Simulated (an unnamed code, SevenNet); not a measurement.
NiAs-type CoSb: properties by level of theory

| level (code) | lattice parameter a (Å) | c axis length (Å) |
|---|---|---|
| SevenNet-0 | ___ | ___ |
| LDA (unnamed code) | ___ | ___ |
| PBE (unnamed code) | 3.881 | 5.194 |
| PBE+SOC (unnamed code) | 3.881 | 5.195 |
| PBEsol+SOC (unnamed code) | 3.825 | ___ |
| r²SCAN+SOC (unnamed code) | 3.849 | 5.155 |

Q: Fill in the missing entries.

A: 
- SevenNet-0, lattice parameter a (Å): 3.874
- SevenNet-0, c axis length (Å): 5.214
- LDA (unnamed code), lattice parameter a (Å): 3.789
- LDA (unnamed code), c axis length (Å): 5.081
- PBEsol+SOC (unnamed code), c axis length (Å): 5.120

The unnamed code's density-functional and Hartree–Fock values are scalar-relativistic unless marked +SOC, with PAW data made under PBE.

The crystal itself was run without spin with LDA, PBE; a magnetic state was not tried in these runs.

Computed values are for the static lattice.
